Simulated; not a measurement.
Interstitial C in metastable 2H silicon carbide, relaxed from 3 sites or starts (void with 1C3Si nearest; void with 3C3Si nearest; split with C); at each charge the lowest end counts.

Computed with PBE, PAW (plane waves to 420 eV). Set-up: 96-site cell; 2×2×2 shifted k-points; host gap 2.31 eV; charged states image-corrected; finite-size errors of tenths of an eV; flagged in the runs: for some of the defects a doubtful potential alignment, a host whose relaxation on this sampling wasn't shown to rest, a strain field that reaches the edge of the cell.

| charge | neighbours at the lowest end (Å) | corrected energy + q E_VBM, against the first (eV) |
|---|---|---|
| +2 | C 1.27, Si 1.90, Si 1.91 | 0.00 |
| +1 | C 1.31, Si 1.84, Si 1.84 | 0.35 |
| 0 | C 1.36, Si 1.78, Si 1.80 | 1.42 |
| −1 | C 1.43, Si 1.79, Si 1.79, Si 2.44 | 3.15 |
| −2 | C 1.49, Si 1.80, Si 1.81, Si 1.90 | 5.30 |

Charges +2, +1 and 0 were run from all three starts, −1 and −2 only from the split with C, so lower ends may exist for these two. The lines E(q) + q E_F give the stable charge, which changes above the valence-band maximum at (+2/+1) at 0.35 eV; (+1/0) at 1.07 eV; (0/−1) at 1.73 eV; (−1/−2) at 2.15 eV.
